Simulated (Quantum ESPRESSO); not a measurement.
**Several settings converged on GaP (R3m, 2 atoms in the cell)**

```xyz
2
Lattice="1.9326 -1.1158 3.1560 0.0000 2.2316 3.1560 -1.9326 -1.1158 3.1560" Properties=species:S:1:pos:R:3 pbc="T T T"
Ga     0.0000     0.0000     0.0500
P      0.0000     0.0000     2.3670
```

Base method: PBE, SSSP 1.1.2 efficiency (PBE) pseudopotentials (plane waves; Quantum ESPRESSO).

Base settings: ecutwfc = 70 Ry; ecutrho = 560 Ry; occupations = smearing; smearing = fermi-dirac; degauss = 0.00147 Ry; potentials = {Ga: Ga.pbe-dn-kjpaw_psl.1.0.0.UPF, P: P.pbe-n-rrkjus_psl.1.0.0.UPF}; K_POINTS = automatic 3 3 3 0 0 0; conv_thr = 1e-10 Ry.

The count of work is k-points × plane waves × bands × iterations; it is no time. It can fall as the cutoff rises, where the run takes fewer iterations.

**The plane-wave cutoff**

Level: DFT, PBE, plane waves, SSSP 1.1.2 precision (PBE) pseudopotentials.

Moved along: ecutrho.

The second cell is the first with its lattice scaled by 0.98.

The mesh stays at the base's, so the ladder's end is converged at best in this setting alone.

Only quantities that move along the ladder and can be compared are tabulated; the gap is left out on so coarse a mesh.

| ecutwfc | free energy less the last step's (meV/atom) | energy of the compressed cell less the first (meV/atom) | pressure (GPa) | largest difference of a force vector from the last step's (eV/Å) | count of work / last |
|---|---|---|---|---|---|
| 38 Ry | 151.50 | 76.63 | 0.82 | 0.026 | 0.087 |
| 47 Ry | 20.19 | 48.99 | 2.70 | 0.001 | 0.16 |
| 59 Ry | 11.27 | 48.57 | 3.31 | 0.001 | 0.15 |
| 72 Ry | 2.66 | 47.69 | 3.29 | 0.000 | 0.31 |
| 85 Ry | 1.65 | 47.61 | 3.38 | 0.000 | 0.24 |
| 102 Ry | 0.56 | 47.49 | 3.35 | 0.000 | 0.58 |
| 128 Ry | 0.23 | 47.47 | 3.36 | 0.000 | 0.73 |
| 170 Ry | 0.00 | 47.45 | 3.37 | 0.000 | 1.0 |

Coarsest ecutwfc that holds the energy of the compressed cell less the first within 2 meV/atom of the last step, with all finer ones: 47 Ry, at 0.16 of the last step's count of work; the step before is off by 29 meV/atom.

Coarsest ecutwfc that holds the forces within 0.005 eV/Å of the last step, with all finer ones: 47 Ry, at 0.16 of the last step's count of work; the step before is off by 0.026 eV/Å.

Coarsest ecutwfc that holds the pressure within 0.5 GPa of the last step, with all finer ones: 59 Ry, at 0.15 of the last step's count of work; the step before is off by 0.67 GPa.

The energy difference between the two cells stays within 1 meV/atom of the last step's from 72 Ry on, the total only from 102 Ry on: much of the error is common to both cells and cancels.

At the lowest cutoff the pressure lies 2.5 GPa under the last step's, the usual sign of Pulay stress in an incomplete plane-wave basis.

**The density cutoff**

The mesh stays at the base's, so the ladder's end is converged at best in this setting alone.

Only quantities that move along the ladder and can be compared are tabulated; the gap is left out on so coarse a mesh.

| ecutrho | free energy less the last step's (meV/atom) | pressure (GPa) |
|---|---|---|
| 140 Ry | -1.31 | 3.35 |
| 210 Ry | -0.11 | 3.26 |
| 280 Ry | -0.05 | 3.26 |
| 350 Ry | -0.04 | 3.26 |
| 420 Ry | -0.02 | 3.25 |
| 560 Ry | -0.01 | 3.25 |
| 700 Ry | 0.00 | 3.25 |
| 840 Ry | 0.00 | 3.25 |
| 1120 Ry | 0.00 | 3.25 |

Coarsest ecutrho that holds the pressure within 0.05 GPa of the last step, with all finer ones: 210 Ry; the step before is off by 0.10 GPa.

Coarsest ecutrho that holds the free energy within 1 meV/atom of the last step, with all finer ones: 210 Ry; the step before is off by 1.3 meV/atom.

On the base run: the starting cell has typed, rounded lattice constants, without a prior relaxation at this level. Its lattice was rescaled by up to half a per cent. One atom was moved a little off its site on purpose. In the base run, with a pressure of about 3 GPa the cell is away from its equilibrium volume at this level.
